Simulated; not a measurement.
The starting structures come from a database of crystals and need not be the phases stable at ambient conditions.

**Evanescent states of K2TeBr6 (Fm-3m, not sure to be the ambient phase, 9 atoms a cell, 33.6 Å³ an atom) along the normal of (111)**

Computed with r2SCAN (plane waves, PAW).

No gap correction and no spin-orbit coupling.

Energies count from the valence-band top; κ is the least over a 6×6 mesh across the current.

| E (eV) | κ (1/Å) | where |
|---|---|---|
| 0.06 | 0.138 | off Γ |
| 0.17 | 0.198 | off Γ |
| 0.28 | 0.224 | Γ |
| 0.39 | 0.235 | Γ |
| 0.49 | 0.243 | Γ |
| 0.60 | 0.243 | off Γ |
| 0.71 | 0.241 | off Γ |
| 0.82 | 0.237 | off Γ |
| 0.94 | 0.233 | off Γ |
| 1.04 | 0.227 | off Γ |
| 1.16 | 0.219 | off Γ |
| 1.26 | 0.210 | off Γ |
| 1.38 | 0.198 | off Γ |
| 1.49 | 0.184 | off Γ |
| 1.59 | 0.167 | off Γ |
| 1.71 | 0.146 | off Γ |
| 1.81 | 0.117 | off Γ |
| 1.93 | 0.072 | off Γ |

Problem. How thick must the barrier be to attenuate the transmission by 10^8 when the electrodes' Fermi level lies at 0.39 eV, and what attenuation does that film give at 0.71 eV?

Solution. d = 8 ln 10 / (2 × 0.235) = 39.2 Å. At 0.71 eV it gives 8 × 0.241/0.235 = 8.2 decades.
